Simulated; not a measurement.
```
CELL_PARAMETERS angstrom
      4.71731     0.00000     0.00000
      0.00000     4.71731     0.00000
      0.00000     0.00000     3.10974
ATOMIC_POSITIONS crystal
  Zn 0.00000 0.00000 0.00000
  Zn 0.50000 0.50000 0.50000
  F  0.30353 0.30353 0.00000
  F  0.80353 0.19647 0.50000
  F  0.19647 0.80353 0.50000
  F  0.69647 0.69647 0.00000
```

No spin polarisation.

Level of theory: plane-wave PAW DFT at the PBEsol level (unnamed code 420 eV), without spin-orbit coupling. Settings: 7×7×11 k-points, 0.05 eV Fermi–Dirac smearing.

Problem. Estimate the pressure (mean of the normal stresses, compression positive).

Solution. 7.9 kbar.

Problem. Estimate the electron mass.

Solution. 0.40 mₑ along z, 0.44 mₑ across (at Γ).

The levels and masses belong to the bands next to the band gap. The cells carry an imposed strain or load. Effective masses come from finite differences of ±0.01 Å⁻¹. No phonon test of stability was made. The cell was made from ZnF₂ in the rutile structure (space group P4_2/mnm, No. 136) by this change: uniaxial strain ε_zz = −0.60 %.
